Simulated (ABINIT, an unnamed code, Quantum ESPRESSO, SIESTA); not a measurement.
## One structure in several programs: AlB₂ (P6/mmm, 3 atoms in the cell)

Self-consistent single point.

```
AlB2
1.0
    1.51599    -2.62577     0.00000
    1.51599     2.62577     0.00000
    0.00000     0.00000     3.28380
Al B
1 2
Cartesian
  0.00000   0.00000   0.00000
  1.51599   0.87526   1.64190
  1.51599  -0.87526   1.64190
```

All programs got the same cell, k-point mesh and kind of occupations (in the unnamed code's words: kpoints.mp_grid.grid = 16 16 13; scf.occupations.method = gaussian; scf.occupations.width = 0.136 eV); potentials, basis and cutoffs are each program's usual ones.

```json
[
 {"code": "Quantum ESPRESSO", "model": "PBE, PseudoDojo standard norm-conserving (PBE) pseudopotentials", "pressure (GPa)": "-3.58", "k-points": "210", "cutoff": "80 Ry"},
 {"code": "SIESTA", "model": "GGA PBE, numerical atomic orbitals DZP, PseudoDojo PBE standard norm-conserving potentials (rewritten from UPF to PSML)", "pressure (GPa)": "-1.56", "k-points": "1680", "cutoff": "grid 300 Ry"},
 {"code": "unnamed code", "model": "PBE, default PAW files", "pressure (GPa)": "-3.46", "k-points": "210", "cutoff": "420 eV"},
 {"code": "ABINIT", "model": "PBE, PAW (JTH v2.0 PBE PAW)", "pressure (GPa)": "-3.39", "k-points": "210", "cutoff": "21 Ha"}
]
```

The spread over the programs that give each value: pressure within 2.02 GPa.

The starting cell has typed, rounded lattice constants, without a prior relaxation at this level. Its lattice was rescaled by a random factor within 2.5 % of one. On the unnamed code's run: In the base run, with a pressure of about -3 GPa the cell is away from its equilibrium volume at this level.

Task: Why do the programs differ, and what cannot be compared?

Result: Differences of this kind can come from the potentials, where these differ, and from what each basis and cutoff leave unconverged. The zero of total energies and Fermi levels follows the potentials and each program's conventions, so they are not compared here. SIESTA uses small atom-centred bases, whose incompleteness enters pressures, forces and empty levels differently from a plane-wave cutoff. The unnamed code's pressure is given at a fixed set of plane waves, as the other plane-wave codes print theirs; with its correction for the finite basis it is -3.20 GPa (the shift of 0.26 GPa shows how far the cutoff is from converged). The programs reduce the same mesh by symmetry to different extents, which changes the work and not the result. In the pressure, SIESTA (by 1.89) lies more than 1 GPa from the median of the plane-wave programs.

Left out of this page: GPAW, Elk and FLEUR (not drawn, or without a comparable value).

The unnamed code is a first-principles code.

Keys are those of the unnamed code.
